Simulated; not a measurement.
Start of a relaxation of Ba(Zr,Pb)O3 alloy cell Ba4PbZr3O12 (perovskite start), prepared with a machine-learned potential:

```
CELL_PARAMETERS angstrom
      4.27438     4.27432     0.00066
     -4.27397     4.27390     0.00060
      0.00006     0.00126     8.54635
ATOMIC_POSITIONS crystal
  Ba 0.00101 0.99949 0.00003
  Ba 0.00065 0.00153 0.49589
  Ba 0.50091 0.50174 0.00048
  Ba 0.50128 0.50086 0.49564
  Zr 0.50089 0.99973 0.24830
  Zr 0.50126 0.00319 0.74852
  Zr 0.00100 0.49958 0.24697
  Pb 0.00155 0.50311 0.74709
  O  0.49934 0.00113 0.99865
  O  0.50310 0.00028 0.49783
  O  0.00306 0.49978 0.00155
  O  0.99959 0.50254 0.49268
  O  0.25471 0.74655 0.24784
  O  0.24827 0.76532 0.74746
  O  0.75013 0.24941 0.24735
  O  0.75094 0.24452 0.74866
  O  0.24934 0.24641 0.24929
  O  0.26105 0.25404 0.74683
  O  0.75215 0.75077 0.24662
  O  0.74101 0.75204 0.75000
```

The numbers are results of PBE (plane waves to 420 eV, PAW), not measurements. No spin–orbit coupling. Its k-point mesh 5×5×4, Fermi–Dirac width 0.05 eV.

Held fixed: nothing of the cell; free forces relaxed under 0.03 eV/Å.

Question: What does it relax into, and how much energy is released?

Answer: The energy falls by 0.099 eV, and the end has space group P-1.

```
CELL_PARAMETERS angstrom
      4.24038     4.24157    -0.00132
     -4.23986     4.24105    -0.00340
      0.00208    -0.00472     8.52831
ATOMIC_POSITIONS crystal
  Ba 0.00139 0.00042 0.00121
  Ba 0.00080 0.00166 0.49452
  Ba 0.50042 0.49990 0.00131
  Ba 0.50171 0.50225 0.49441
  Zr 0.50111 0.00108 0.24784
  Zr 0.50108 0.00106 0.74784
  Zr 0.00110 0.50107 0.24787
  Pb 0.00107 0.50105 0.74787
  O  0.49284 0.00582 0.99871
  O  0.50923 0.99649 0.49715
  O  0.01053 0.49627 0.00418
  O  0.99151 0.50595 0.49157
  O  0.26737 0.73531 0.24977
  O  0.22167 0.79207 0.74578
  O  0.73458 0.26715 0.24601
  O  0.78063 0.20993 0.75003
  O  0.23513 0.23485 0.25408
  O  0.29208 0.28047 0.74117
  O  0.76689 0.76755 0.24170
  O  0.71010 0.72164 0.75463
```
